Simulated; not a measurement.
GaSb (I-4m2), r2SCAN with spin-orbit coupling, rigid bands: Condition of this run: biaxial stress in (001) of 1.8 GPa (compression positive) (the target of the relaxation). band gap 0.35 eV, N_c = 7.73e17 cm⁻³ and N_v = 1.23e18 cm⁻³ at 300 K, conductivity masses along x (a = (0.00, 3.00, 3.11) Å; b = (3.00, 0.00, 3.11) Å; c = (3.00, 3.00, 0.00) Å) of 0.0923 mₑ (electrons) and 0.132 mₑ (holes). Take k_BT = 0.02585 eV.

Task: What built-in voltage has an abrupt junction with N_A = 1e17 and N_D = 1e17 cm⁻³, all dopants ionised?

Result: V_bi = E_g/e − (k_BT/e) ln(N_c N_v/(N_A N_D)) = 0.35 − 0.02585 × 4.55 = 0.23 V. It follows the computed gap one for one.

Task: What thermal injection velocity √(2k_BT/πm) limits a ballistic channel along the direction named?

Result: 1.77e7 cm/s for electrons and 1.48e7 cm/s for holes, a ratio of √(m_h/m_e) = 1.20, for dilute carriers.

Task: Find the intrinsic carrier density and the intrinsic Fermi level.

Result: n_i = √(N_c N_v) exp(−E_g/2k_BT) = 9.75e17 × exp(−6.77) = 1.1e15 cm⁻³. The level lies (k_BT/2) ln(N_v/N_c) = 6 meV from mid-gap (positive towards the conduction band). Each 0.1 eV added to the gap lowers n_i by a factor of 6.9.

Rigid, parabolic bands with the computed gap; masses take one relaxation time for all states. Geometry: cell and atoms relaxed with PBEsol.
